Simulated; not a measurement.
**What S on a O site does to TiO2**

Base system: a 12-atom supercell of TiO$_{2}$ in the rutile structure (space group P4_2/mnm, No. 136; a = 4.6434 Å, c = 2.9638 Å) at its relaxed geometry.

It is then changed as follows: a neutral S on a O site, atoms relaxed at fixed cell, starting from a slightly rattled geometry.

Method: PBE, PAW, 420 eV (without spin-orbit coupling). k-mesh 6×6×6 (Γ-centred); smearing 0.01 eV (Fermi–Dirac).

The pressure goes from zero to 18.6 GPa and the largest displacement of a host atom from its site in the perfect cell is 0.26 Å. The shift of the substituted atom off its lattice site amounts to 0.66 Å.

Cost of the whole job for the changed cell (relaxation, final SCF and bands): about 14 core-minutes (a rough figure).

The cell is small, so the values are those of an ordered compound at a high defect concentration; dilute-limit values will differ. Seeded moments were not kept for S on a O site. Spin-polarised in the final run: S on a O site; the other runs are not. The defect cell is spin-polarised and ends with 0.0 μB.
